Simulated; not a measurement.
The starting structures come from a database of crystals and need not be the phases stable at ambient conditions.

# Evanescent states of Ti₃(BiO₃)₄ (I4/mmm, not sure to be the ambient phase, 19 atoms a cell, 12.6 Å³ an atom) along the normal of (101)

Level of theory: r2SCAN (plane waves, PAW).

No gap correction and no spin-orbit coupling; mid-gap values are interpolated between computed energies.

Energies count from the valence-band top; κ is the least over a 8×2 mesh across the current.

| E (eV) | κ (1/Å) | where |
|---|---|---|
| 0.06 | 0.123 | off Γ |
| 0.17 | 0.215 | off Γ |
| 0.28 | 0.236 | Γ |
| 0.39 | 0.243 | Γ |
| 0.49 | 0.249 | Γ |
| 0.60 | 0.253 | Γ |
| 0.71 | 0.255 | Γ |
| 0.82 | 0.256 | Γ |
| 0.94 | 0.255 | Γ |
| 1.04 | 0.251 | Γ |
| 1.16 | 0.245 | Γ |
| 1.26 | 0.237 | Γ |
| 1.38 | 0.227 | Γ |
| 1.49 | 0.214 | Γ |
| 1.59 | 0.199 | Γ |
| 1.71 | 0.180 | Γ |
| 1.81 | 0.158 | Γ |
| 1.93 | 0.130 | Γ |
| 2.04 | 0.090 | Γ |

Q: How thick must the barrier be to attenuate the transmission by 10^4 when the electrodes' Fermi level lies at 0.94 eV, and what attenuation does that film give at 1.93 eV?

A: d = 4 ln 10 / (2 × 0.255) = 18.1 Å. At 1.93 eV it gives 4 × 0.130/0.255 = 2.0 decades.
